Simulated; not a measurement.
## What P on a Al site, symmetric start does to AlN

Take a 16-atom supercell of AlN in the zinc blende structure (space group F-43m, No. 216; a = 4.3695 Å) at its relaxed geometry as the base.

Now apply this change: one Al atom is replaced by P, atoms relaxed at fixed cell.

Level of theory: r2SCAN, PAW, 500 eV (without spin-orbit coupling), earlier PAW set. Γ-centred 5×5×5 mesh, Fermi–Dirac width 0.01 eV.

```tsv
quantity	base	changed	shift
pressure	0.0 GPa	-1.8 GPa	-1.8 GPa
largest displacement of a host atom from its site in the perfect cell	–	0.18 Å	–
```

Final structure:

```xyz
16
Lattice="0.0000 4.3695 4.3695 4.3695 0.0000 4.3695 4.3695 4.3695 0.0000" Properties=species:S:1:pos:R:3 pbc="T T T"
N      3.2708     3.2708     3.2708
N      5.4683     5.4683     3.2708
N      5.4683     3.2708     5.4683
N      7.7511     5.3575     5.3575
N      3.2708     5.4683     5.4683
N      5.3575     7.7511     5.3575
N      5.3575     5.3575     7.7511
N      7.7511     7.7511     7.7511
P      0.0000     0.0000     0.0000
Al     2.1848     2.1848     0.0056
Al     2.1848     0.0056     2.1848
Al     4.3639     2.1848     2.1848
Al     0.0056     2.1848     2.1848
Al     2.1848     4.3639     2.1848
Al     2.1848     2.1848     4.3639
Al     4.3695     4.3695     4.3695
```

Other magnetic orders, which the real material may have, were not ruled out. The cell is small, so the values are those of an ordered compound at a high defect concentration; dilute-limit values will differ. A case with no gap was solved on a k-mesh chosen for an insulator, which is coarse for it. The defect started on the symmetric site and kept its symmetry, so it may sit on a saddle. Seeded moments were not kept for P on a Al site. The defect cell is spin-polarised and ends with 0.0 μB. This is not the structure that AlN has at room temperature and ambient pressure.
